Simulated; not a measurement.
Surface: beta-cristobalite SiO2(100) with geminal silanols, 2x2 cell, lowest Si atoms H-capped and held; cell 10.3 x 10.3 Å; in-plane lattice constant set by hand; about 5 Å thick over the host's atoms, 20 atoms held. Computed with PBE-D3(BJ) (plane waves to 420 eV, PAW). k mesh 1 x 1 x 1. The slab states were run without spin polarisation. No Hubbard U. Slab thickness, cell and mesh are as stated and are not converged limits. Energies are static: no zero-point or thermal part. Each state was relaxed from one prepared geometry.

End state of this step: DMZ exchanges a ligand with a surface O-H group and alkane forms. Atoms near the product:

```csv
atom,x (Å),y (Å),z (Å)
Si(0),0.145,0.353,5.746
Si(1),0.312,5.481,5.744
O(13),0.560,1.675,4.878
O(14),-0.282,4.255,4.817
O(36),1.549,-0.034,6.532
H(37),1.471,-0.737,7.201
O(38),-1.001,0.691,6.837
O(40),1.852,5.128,6.258
H(41),1.973,4.249,6.656
O(42),-0.656,5.702,7.026
O(44),4.128,0.718,6.761
H(45),3.191,0.467,6.570
O(50),4.832,5.715,7.083
H(51),2.713,2.768,7.911
Zn(a0),3.297,6.564,7.525
C(a1),1.824,2.865,8.548
H(a2),0.904,2.716,7.970
H(a3),1.879,2.083,9.313
H(a4),1.798,3.846,9.037
C(a5),2.050,7.704,8.436
H(a6),1.785,7.268,9.408
H(a7),2.487,8.693,8.631
H(a8),1.114,7.782,7.864
```

Problem. What energy does it take to move CH4 into the gas, one a cell, with the surface relaxed behind it, and what are its closest contacts before it leaves?

Solution. 0.21 eV. Its closest contacts to the rest of the cell: H(51)...H(41) 2.08 Å, H(a2)...H(41) 2.28 Å, C(a1)...H(41) 2.35 Å.

Here DMZ is dimethylzinc. The cristobalite slab is an idealised model of a hydroxylated silica surface, not a relaxed bulk phase.
